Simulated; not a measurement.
Starting geometry of a relaxation of a model of amorphous Ge12Sb12Te30B3, as a machine-learned potential (CHGNet) left it. It is a model cell: composition and starting density were chosen by hand, and all elements were melted together.

```
BGe4Sb4Te10
1.0
   12.12301     0.00000     0.00000
    0.00000    12.12301     0.00000
    0.00000     0.00000    12.12301
Ge Sb Te B
12 12 30 3
Direct
  0.36821   0.61674   0.47639
  0.55320   0.89929   0.76708
  0.62982   0.63690   0.20772
  0.28844   0.07849   0.06127
  0.97210   0.62266   0.28913
  0.63215   0.18918   0.94962
  0.90489   0.39083   0.83485
  0.77071   0.34991   0.29197
  0.68070   0.48984   0.06074
  0.48985   0.77974   0.47171
  0.66752   0.71240   0.58014
  0.92840   0.14648   0.45751
  0.42817   0.92000   0.94689
  0.24309   0.97939   0.35995
  0.16549   0.79389   0.73920
  0.76321   0.72806   0.86209
  0.21299   0.57760   0.63453
  0.50337   0.61425   0.76992
  0.93035   0.38490   0.59237
  0.32662   0.40940   0.05148
  0.26728   0.30736   0.42923
  0.90390   0.06484   0.77634
  0.33168   0.13228   0.71776
  0.61862   0.07079   0.27810
  0.87539   0.95665   0.56972
  0.65846   0.08996   0.73188
  0.63229   0.97790   0.04786
  0.78209   0.75665   0.10600
  0.43793   0.43990   0.58085
  0.15465   0.54169   0.95044
  0.12630   0.95497   0.15836
  0.69010   0.46407   0.82532
  0.85924   0.12889   0.24762
  0.43720   0.13415   0.42107
  0.36779   0.54355   0.26375
  0.87312   0.21106   0.96635
  0.69671   0.55251   0.39555
  0.42009   0.83608   0.25585
  0.69968   0.88524   0.41015
  0.12150   0.37419   0.74550
  0.89024   0.46081   0.12737
  0.06463   0.43789   0.39327
  0.97407   0.85345   0.87939
  0.37092   0.89070   0.63327
  0.16130   0.09729   0.87436
  0.44363   0.68154   0.00276
  0.12063   0.68606   0.13063
  0.15078   0.11886   0.54469
  0.57851   0.31118   0.15263
  0.42651   0.28641   0.86837
  0.73981   0.26813   0.51529
  0.20387   0.25302   0.18754
  0.92075   0.63551   0.63566
  0.09894   0.78099   0.43771
  0.46706   0.67596   0.18401
  0.08018   0.70526   0.59851
  0.62727   0.74761   0.73867
```

Method: PBE-D3(BJ), scalar-relativistic without spin-orbit coupling, PAW (unnamed code default set, large-core Te) (plane waves to 420 eV). Sampling: one k-point at (1/4, 1/4, 1/4); Fermi-Dirac width 0.05 eV; collinear spin, started from a total moment of 1 μB (the moments died out). One k-point is coarse where levels lie close to the Fermi energy, as here: forces can move by some tenths of an eV/Å on a denser mesh. The cell may change its volume and shape.

Neighbours within Ge-Ge 2.85 Å, Ge-Sb 3.11 Å, Ge-Te 3.04 Å, Ge-B 2.45 Å, Sb-Sb 3.18 Å, Sb-Te 3.36 Å, Sb-B 2.68 Å, Te-Te 3.31 Å, Te-B 2.66 Å, B-B 2.02 Å count as bonded.

**Question.** What does the relaxation do?

**Answer.** The energy falls by 162 meV/atom in 69 steps, and the largest force component goes from 1.14 to 0.016 eV/Å. The run converged. The volume changes by -8.5 %, to 1629.7 Å³ (the energy change holds a step of up to some meV/atom where a fresh plane-wave basis is taken at the new cell). The cell doesn't stay cubic: its vectors become (10.55, -1.11, -0.97), (-1.11, 12.63, 0.57) and (-0.97, 0.57, 12.45) Å. Such a distortion belongs to this small periodic cell, as a bulk glass is isotropic. Stress components of up to 0.03 GPa stay. Mean coordination at one set of cut-offs (metal atoms count anions alone where O, N, F or Cl are present): Ge 4.17 to 3.58, Sb 4.42 to 4.42, Te 3.10 to 3.27, B 4.00 to 4.00.

**Question.** How do the atoms move (Å, apart from the cell's own change and a common shift)?

**Answer.** 
```csv
atom,dx,dy,dz
Te50,-0.27,-0.02,-2.42
Ge10,1.50,-0.87,-0.50
Sb23,0.76,-0.88,-1.02
Sb15,-0.43,1.41,0.04
Sb19,-0.28,1.32,-0.50
Te39,1.19,-0.18,-0.68
Ge12,-0.17,0.83,0.99
Te45,0.88,0.75,0.33
Ge1,-1.17,-0.19,-0.23
Sb22,0.73,0.91,0.27
Te29,0.35,1.10,0.05
Te25,-1.07,0.28,0.06
Te44,0.46,-0.83,-0.53
Ge11,0.13,0.63,0.83
Te53,-0.38,0.15,0.94
Sb24,0.11,-0.87,-0.48
Te47,0.08,0.76,-0.59
Sb17,0.13,0.79,0.52
Te33,-0.13,0.57,0.75
Te54,-0.72,-0.38,0.48
B56,-0.19,0.52,0.76
Sb16,0.37,-0.40,0.73
Ge7,0.45,0.21,0.70
Te35,-0.69,-0.32,-0.38
Te43,-0.20,0.80,0.14
Te49,-0.23,-0.45,-0.65
Te38,0.09,-0.68,0.43
Te48,-0.03,-0.50,-0.62
Sb13,-0.70,0.06,-0.37
Te32,0.21,-0.72,-0.28
Ge3,-0.17,-0.65,-0.41
B57,-0.06,-0.13,0.77
Ge4,0.08,0.06,0.76
Ge5,0.35,0.08,-0.67
Sb14,-0.11,-0.65,0.31
Sb18,-0.29,-0.40,0.47
Te51,-0.36,0.38,0.43
Sb21,0.48,-0.42,-0.20
Te42,0.16,-0.61,0.19
Te34,0.52,-0.38,0.04
Ge9,-0.05,-0.07,-0.63
Te31,-0.57,-0.06,0.21
Te27,0.52,-0.14,-0.22
Ge6,0.01,0.05,-0.57
Ge2,-0.16,-0.36,0.41
Te28,0.13,-0.09,0.50
Te40,-0.41,0.18,-0.22
Te30,-0.02,0.47,-0.09
Te46,-0.22,0.41,0.06
Te26,0.17,-0.38,0.05
Te36,0.22,-0.12,0.29
Ge8,-0.34,-0.04,-0.13
B55,-0.26,-0.24,0.01
Te52,-0.23,-0.23,-0.06
Te37,-0.27,-0.12,-0.07
Sb20,-0.04,-0.19,-0.06
Te41,0.12,-0.15,0.04
```
